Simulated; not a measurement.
Start of a relaxation of (AlP)8/(GaAs)4 zinc blende (111) superlattice on GaAs:

```
CELL_PARAMETERS angstrom
      4.06308     0.00000     0.00000
     -2.03154     3.51873     0.00000
      0.00000     0.00000    37.91535
ATOMIC_POSITIONS crystal
  Al 0.00000 0.00000 0.00000
  P  0.00000 0.00000 0.06095
  Al 0.33333 0.66667 0.08126
  P  0.33333 0.66667 0.14221
  Al 0.66667 0.33333 0.16253
  P  0.66667 0.33333 0.22348
  Al 0.00000 0.00000 0.24379
  P  0.00000 0.00000 0.30474
  Al 0.33333 0.66667 0.32506
  P  0.33333 0.66667 0.38601
  Al 0.66667 0.33333 0.40632
  P  0.66667 0.33333 0.46727
  Al 0.00000 0.00000 0.48759
  P  0.00000 0.00000 0.54854
  Al 0.33333 0.66667 0.56885
  P  0.33333 0.66667 0.62980
  Ga 0.66667 0.33333 0.65089
  As 0.66667 0.33333 0.71649
  Ga 0.00000 0.00000 0.73836
  As 0.00000 0.00000 0.80397
  Ga 0.33333 0.66667 0.82583
  As 0.33333 0.66667 0.89144
  Ga 0.66667 0.33333 0.91330
  As 0.66667 0.33333 0.97891
```

These are PBE (plane waves to 420 eV, PAW) values and carry that method's errors. Scalar-relativistic, without spin–orbit coupling. Its k-point mesh 9×9×1, Fermi–Dirac width 0.01 eV.

Held fixed: cell quantities a, b, angles; free forces relaxed under 0.02 eV/Å.

Problem. What does it relax into, and how much energy is released?

Solution. The energy falls by 0.198 eV, and the end has space group P3m1, which the start had and the run cannot lower.

```
CELL_PARAMETERS angstrom
      4.06308     0.00000     0.00000
     -2.03154     3.51873     0.00000
      0.00000     0.00000    38.16557
ATOMIC_POSITIONS crystal
  Al 0.00000 0.00000 0.99845
  P  0.00000 0.00000 0.06106
  Al 0.33333 0.66667 0.08007
  P  0.33333 0.66667 0.14264
  Al 0.66667 0.33333 0.16162
  P  0.66667 0.33333 0.22418
  Al 0.00000 0.00000 0.24320
  P  0.00000 0.00000 0.30576
  Al 0.33333 0.66667 0.32480
  P  0.33333 0.66667 0.38737
  Al 0.66667 0.33333 0.40643
  P  0.66667 0.33333 0.46900
  Al 0.00000 0.00000 0.48806
  P  0.00000 0.00000 0.55064
  Al 0.33333 0.66667 0.56953
  P  0.33333 0.66667 0.63197
  Ga 0.66667 0.33333 0.65132
  As 0.66667 0.33333 0.71643
  Ga 0.00000 0.00000 0.73810
  As 0.00000 0.00000 0.80319
  Ga 0.33333 0.66667 0.82493
  As 0.33333 0.66667 0.89002
  Ga 0.66667 0.33333 0.91181
  As 0.66667 0.33333 0.97699
```
